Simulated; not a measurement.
Hf: uniaxial strain ε_xx = +1.50 %

Take Hf in the hcp (Mg type) structure (space group P6_3/mmc, No. 194; a = 3.2040 Å, c = 5.0726 Å; relaxed with 0.1 eV smearing) as the base. Axes: x lies along a and z along c of the hexagonal cell.

One thing is altered: the cell is stretched by 1.50 % along x with no lateral relaxation, atoms relaxed at fixed cell.

Method: PBE/PAW, without spin-orbit coupling. Γ-centred 21×21×12 mesh, Fermi–Dirac width 0.1 eV.

```json
[
 {"quantity": "volume per atom", "base": "22.55 Å³", "changed": "22.89 Å³", "shift": "+0.34 Å³"},
 {"quantity": "space group", "base": "P6_3/mmc (No. 194)", "changed": "Cmcm (No. 63)", "shift": "–"},
 {"quantity": "shortest interatomic distance", "base": "3.139 Å", "changed": "3.145 Å", "shift": "+0.006 Å"},
 {"quantity": "energy relative to the base (free energy F)", "base": "0 meV/atom", "changed": "+2.7 meV/atom", "shift": "+2.7 meV/atom"},
 {"quantity": "pressure (mean of the normal stresses, compression positive)", "base": "0.0 GPa", "changed": "-1.5 GPa", "shift": "-1.5 GPa"},
 {"quantity": "band gap", "base": "zero", "changed": "zero", "shift": "–"},
 {"quantity": "largest internal atomic displacement", "base": "–", "changed": "0.011 Å", "shift": "–"},
 {"quantity": "stress (xx, yy, zz, yz, xz, xy; compression positive)", "base": "–", "changed": "(-2.5, -1.1, -1.0, 0.0, 0.0, 0.0) GPa", "shift": "–"}
]
```

Stability against distortions was not tested. The final runs are not spin-polarised.
